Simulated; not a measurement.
Take HfO2 (space group P4_2/nmc, No. 137; a = 3.577 Å, c = 5.203 Å) as the base.

Structures relaxed with r2SCAN (PAW, without spin-orbit coupling).

Base:

Simulated powder pattern, Cu Kα1, λ = 1.54056 Å (kinematic, ideal powder, no thermal factors, no anomalous dispersion; the 10 strongest lines at most, above 2 %, up to 2θ = 90°):

```csv
2θ (°),I/Imax (%),hkl
30.30,100,(101)
34.45,13,(002)
35.46,22,(110)
50.27,32,(112)
51.03,16,(200)
59.16,16,(103)
60.50,30,(211)
63.02,10,(202)
81.86,13,(213)
83.03,6.2,(301)
```

One thing is altered: Zn takes the place of Hf on all its sites; the structure is relaxed again.

Problem. How do the reflections move or split?

Solution. 
Simulated powder pattern, Cu Kα1, λ = 1.54056 Å (kinematic, ideal powder, no thermal factors, no anomalous dispersion; the 14 strongest lines at most, above 2 %, up to 2θ = 90°):

```tsv
2θ (°)	d (Å)	I/Imax (%)	hkl
32.71	2.735	100	(101)
32.93	2.717	14	(110)
46.61	1.947	3.0	(002)
47.27	1.922	35	(200)
58.25	1.583	35	(112)
58.67	1.572	35	(211)
68.56	1.368	4.4	(202)
69.07	1.359	9.6	(220)
77.57	1.230	7.3	(103)
78.54	1.217	7.0	(301)
78.67	1.215	3.0	(310)
87.47	1.114	2.4	(222)
```

The indices refer to each structure's own conventional cell; one index is shown for lines that coincide. The space group is now I4/mmm (No. 139).

Swap products start from the parent's structure and symmetry; they can be hypothetical, and stability was not tested. This ZnO2 is a metal here, run without spin polarisation. Its relaxed cell keeps an anisotropic stress of up to 0.56 GPa and its c/a depends on the k-mesh, so the small splittings, such as that of (101) and (110), are only rough.
